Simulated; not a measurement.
A run: C with a change (strain tensor (xx, yy, zz, yz, xz, xy) = (+1.41, −1.82, −0.11, −0.09, +0.87, −0.05) %); PBE (PAW, scalar-relativistic without spin-orbit coupling).

Input:

Input:
```yaml
crystal:
  lattice:
    - [0.0145541368, 1.7516751835, 1.7822120839]
    - [1.8264102293, -0.0025000971, 1.7992663178]
    - [1.8100703089, 1.7523894969, 0.0138398233]
  atoms:
    - { symbol: C, position: [0.5, 0.5, 0.5] }
    - { symbol: C, position: [0.75, 0.75, 0.75] }
basis: { ecutwfc: 420, ecutrho_ratio: 4, xc_grid: 2, fft_grid_basis: typed }
kpoints: { mp_grid: { grid: [16, 16, 16] } }
hamiltonian:
  xc: pbe
  dispersion: none
  pseudopotentials: { kind: paw }
scf: { occupations: { method: fermi_dirac, width: 0.05 }, convergence: { dr2_threshold: 0.0000000002 } }
relax: { f_tol: 0.005, max_steps: 50 }
output: { forces: true, stress: true }
checkpoint: { write: state.ck, write_every: 1000 }
```

Output (explanatory and most iteration lines left out):

```
Relaxation: its limit of steps is 50 (relax.max_steps)
Pseudopotential: C, paw, valence charge 4
Crystal: 2 atoms, lattice volume = 11.327 Å³
Basis set: ecut = 420 eV, 221 PW (Γ), exchange–correlation on 36×36×36 points (8 copies of the dense FFT grid, shifted against one another)
Bands: 8, of which v1, the nominal top of the filled ones, is band 4 counted from 1 (3 counted from 0)
Symmetry: 2 space group operations
Space group: P-1 (ITA 2), of the structure as read, at distance tolerance 2.2e-5 Å
k-points: 2052 of 4096
Functional: x = pbe(κ = 0.804, μ = 0.2195149727645171), c = pbe(β = 0.06672455060314922)
SCF iter   1: F=—  HF=-501.592062 eV  |F-HF|=—  |Δ(HF+E_count)|=         —  Δρ=1.79e-3  dr2=8.95e-5  ethr=1.77e-3  ⟨swp⟩=4.7  Hψ=106139  notcnv=0
SCF iter   2: F=—  HF=-501.592186 eV  |F-HF|=—  |Δ(HF+E_count)|=   1.24e-4  Δρ=9.17e-4  dr2=2.42e-5  ethr=1.12e-6  ⟨swp⟩=2.1  Hψ=40446  notcnv=0
SCF 1 converged in 6 iterations: F = -501.592241 eV  dr2 = 5.82e-11
relax step   1: F+E_penalty+E_count = -501.59224105 eV  Δ(F+E_penalty+E_count) = +0.000e0 eV  max|allowed force component| = 5.611e-2 eV/Å  Δτ_max = 0.0000 Å  (6 SCF iters, accepted)
Crystal: 2 atoms, lattice volume = 11.327 Å³
SCF iter   1: F=—  HF=-501.592273 eV  |F-HF|=—  |Δ(HF+E_count)|=         —  Δρ=1.44e-4  dr2=1.12e-6  ethr=1.36e-8  ⟨swp⟩=1.0  Hψ=82156  notcnv=0
SCF iter   2: F=—  HF=-501.592273 eV  |F-HF|=—  |Δ(HF+E_count)|=   5.29e-8  Δρ=5.93e-5  dr2=1.59e-7  ethr=1.36e-8  ⟨swp⟩=1.6  Hψ=20392  notcnv=0
SCF 2 converged in 8 iterations: F = -501.592273 eV  dr2 = 8.78e-20
relax step   2: F+E_penalty+E_count = -501.59227322 eV  Δ(F+E_penalty+E_count) = -3.217e-5 eV  max|allowed force component| = 2.702e-2 eV/Å  Δτ_max = 0.0004 Å  (8 SCF iters, accepted)
Crystal: 2 atoms, lattice volume = 11.327 Å³
SCF iter   1: F=—  HF=-501.592283 eV  |F-HF|=—  |Δ(HF+E_count)|=         —  Δρ=1.34e-4  dr2=9.75e-7  ethr=1.21e-7  ⟨swp⟩=2.6  Hψ=58050  notcnv=0
SCF iter   2: F=—  HF=-501.592283 eV  |F-HF|=—  |Δ(HF+E_count)|=   1.83e-7  Δρ=5.52e-5  dr2=1.37e-7  ethr=1.22e-8  ⟨swp⟩=1.0  Hψ=32832  notcnv=0
SCF 3 converged in 8 iterations: F = -501.592283 eV  dr2 = 1.55e-19
relax step   3: F+E_penalty+E_count = -501.59228295 eV  Δ(F+E_penalty+E_count) = -9.725e-6 eV  max|allowed force component| = 2.241e-5 eV/Å  Δτ_max = 0.0004 Å  (8 SCF iters, accepted)
SCF converged after 8 iterations
Free energy (F): -501.592283 eV
Internal energy: -501.592283 eV  (E = F + TS)
E sigma→0 (E₀):  -501.592283 eV
Fermi energy:    15.303818 eV
--- Forces (eV/Å), atoms counted from 1 ---
  atom   1  C     -0.00002241    -0.00000347    -0.00000935
  atom   2  C      0.00002241     0.00000347     0.00000935
--- Stress (GPa, compression-positive) ---
      -12.343663       0.551776      -9.415939
        0.551776      17.569022       1.044519
       -9.415939       1.044520       2.446687
  P = ⅓ Tr σ = 2.5573 GPa (25.573 kbar)
--- Relaxed structure (3 steps of the walk, 3 accepted, 0 SCFs on fresh bases) ---
  atoms:
    - { symbol: C, position: [0.5002226520620314, 0.49977138594534115, 0.5002013750498723] }
    - { symbol: C, position: [0.7497773479379689, 0.7502286140546588, 0.7497986249501275] }
```

Stability against distortions was not tested. The cell was made from C in the diamond structure (space group Fd-3m, No. 227) by this change: strain tensor (xx, yy, zz, yz, xz, xy) = (+1.41, −1.82, −0.11, −0.09, +0.87, −0.05) %.
